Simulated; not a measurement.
Start of a relaxation of fcc Ir (0 0 1) on ceria (0 0 1) (film strained to the substrate, started from cuts of the bulks and a machine-learned relaxation; slabs Ce5O12 and Ir12, which can lie off the formulas), prepared with a machine-learned potential:

```yaml
crystal:
  lattice:
    - [3.86398, 0.00000, 0.03313]
    - [0.00000, 3.86398, 0.05490]
    - [-1.05137, -1.21752, 26.85254]
  atoms:
    - { symbol: Ce, position: [0.11812, 0.13104, 0.18466] }
    - { symbol: Ce, position: [0.60175, 0.61222, 0.08480] }
    - { symbol: Ce, position: [0.15743, 0.16836, 0.38717] }
    - { symbol: Ce, position: [0.63228, 0.64629, 0.28588] }
    - { symbol: Ce, position: [0.68905, 0.69622, 0.48799] }
    - { symbol: O, position: [0.61099, 0.12274, 0.13159] }
    - { symbol: O, position: [0.11167, 0.62275, 0.13154] }
    - { symbol: O, position: [0.09130, 0.59445, 0.02982] }
    - { symbol: O, position: [0.59155, 0.09558, 0.02987] }
    - { symbol: O, position: [0.64153, 0.15483, 0.33518] }
    - { symbol: O, position: [0.14147, 0.65460, 0.33514] }
    - { symbol: O, position: [0.12293, 0.63828, 0.23329] }
    - { symbol: O, position: [0.62385, 0.13758, 0.23335] }
    - { symbol: O, position: [0.70645, 0.21026, 0.53541] }
    - { symbol: O, position: [0.20450, 0.71123, 0.53543] }
    - { symbol: O, position: [0.17359, 0.68095, 0.43682] }
    - { symbol: O, position: [0.67152, 0.18225, 0.43687] }
    - { symbol: Ir, position: [0.25688, 0.25940, 0.68010] }
    - { symbol: Ir, position: [0.75698, 0.75958, 0.68008] }
    - { symbol: Ir, position: [0.73776, 0.24031, 0.60793] }
    - { symbol: Ir, position: [0.23744, 0.74064, 0.60798] }
    - { symbol: Ir, position: [0.29368, 0.29540, 0.82479] }
    - { symbol: Ir, position: [0.79643, 0.79815, 0.82492] }
    - { symbol: Ir, position: [0.76882, 0.27160, 0.75291] }
    - { symbol: Ir, position: [0.26999, 0.77034, 0.75291] }
    - { symbol: Ir, position: [0.32022, 0.32187, 0.97067] }
    - { symbol: Ir, position: [0.83262, 0.83429, 0.97061] }
    - { symbol: Ir, position: [0.80018, 0.30764, 0.89820] }
    - { symbol: Ir, position: [0.30703, 0.80115, 0.89818] }
```

These are PBE (plane waves to 420 eV, PAW) values and carry that method's errors. Spin–orbit coupling is left out; the runs are not spin-polarised; cerium has no Hubbard term. Its k-point mesh 8×8×1, Fermi–Dirac width 0.05 eV.

Held fixed: cell quantities a, b, gamma; free forces relaxed under 0.04 eV/Å.

### Question
What does it relax into, and how much energy is released?

### Answer
The energy falls by 0.226 eV, and the end has space group P1.

```yaml
crystal:
  lattice:
    - [3.86405, 0.00014, 0.02271]
    - [0.00006, 3.86409, 0.04605]
    - [-1.12282, -1.27743, 26.73743]
  atoms:
    - { symbol: Ce, position: [0.12111, 0.12871, 0.18395] }
    - { symbol: Ce, position: [0.59544, 0.60403, 0.08286] }
    - { symbol: Ce, position: [0.17211, 0.17922, 0.38787] }
    - { symbol: Ce, position: [0.64649, 0.65392, 0.28588] }
    - { symbol: Ce, position: [0.69777, 0.70454, 0.48934] }
    - { symbol: O, position: [0.60863, 0.11486, 0.13056] }
    - { symbol: O, position: [0.10832, 0.61492, 0.13056] }
    - { symbol: O, position: [0.08224, 0.58843, 0.02705] }
    - { symbol: O, position: [0.58313, 0.08917, 0.02706] }
    - { symbol: O, position: [0.65899, 0.16610, 0.33551] }
    - { symbol: O, position: [0.15901, 0.66617, 0.33551] }
    - { symbol: O, position: [0.13372, 0.64057, 0.23322] }
    - { symbol: O, position: [0.63347, 0.14075, 0.23322] }
    - { symbol: O, position: [0.71038, 0.21681, 0.53834] }
    - { symbol: O, position: [0.21017, 0.71697, 0.53834] }
    - { symbol: O, position: [0.18455, 0.69165, 0.43766] }
    - { symbol: O, position: [0.68480, 0.19155, 0.43766] }
    - { symbol: Ir, position: [0.24571, 0.25207, 0.67928] }
    - { symbol: Ir, position: [0.74576, 0.75211, 0.67994] }
    - { symbol: Ir, position: [0.72810, 0.23472, 0.60942] }
    - { symbol: Ir, position: [0.22823, 0.73458, 0.60942] }
    - { symbol: Ir, position: [0.28221, 0.28832, 0.82543] }
    - { symbol: Ir, position: [0.78213, 0.78824, 0.82541] }
    - { symbol: Ir, position: [0.76429, 0.27018, 0.75280] }
    - { symbol: Ir, position: [0.26394, 0.77052, 0.75280] }
    - { symbol: Ir, position: [0.31543, 0.32128, 0.96973] }
    - { symbol: Ir, position: [0.82101, 0.82687, 0.96953] }
    - { symbol: Ir, position: [0.79964, 0.30721, 0.89786] }
    - { symbol: Ir, position: [0.30126, 0.80557, 0.89785] }
```
